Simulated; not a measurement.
A structure of Y-slab on PtS2 (a run towards one local minimum of the spacing) (PtS2 octahedral (1T); with S of the lower layer towards Y of the upper; layers strained to one cell) off equilibrium:

```yaml
crystal:
  lattice:
    - [3.54132, 0.00000, 0.00000]
    - [-1.77066, 3.06688, 0.00000]
    - [0.00000, 0.00000, 31.79000]
  atoms:
    - { symbol: S, position: [0.66667, 0.33333, 0.28311] }
    - { symbol: Pt, position: [0.00000, 0.00000, 0.32180] }
    - { symbol: S, position: [0.33333, 0.66667, 0.36049] }
    - { symbol: Y, position: [0.00000, 0.00000, 0.45171] }
    - { symbol: Y, position: [0.33333, 0.66667, 0.54011] }
    - { symbol: Y, position: [0.00000, 0.00000, 0.62850] }
    - { symbol: Y, position: [0.33333, 0.66667, 0.71689] }
```

Computed with PBE (plane waves to 420 eV, PAW). Spin–orbit coupling is left out. Its k-point mesh 15×15×1, Fermi–Dirac width 0.05 eV. A dipole correction is on.

### Question
What forces act on the atoms (eV/Å, in the order given)?

### Answer
| atom | Fx | Fy | Fz |
|---|---|---|---|
| S1 | 0.000 | 0.000 | -0.432 |
| Pt2 | 0.000 | 0.000 | -0.110 |
| S3 | 0.000 | 0.000 | 1.379 |
| Y4 | 0.000 | 0.000 | -0.910 |
| Y5 | 0.000 | 0.000 | -0.184 |
| Y6 | 0.000 | 0.000 | 0.195 |
| Y7 | 0.000 | 0.000 | 0.063 |
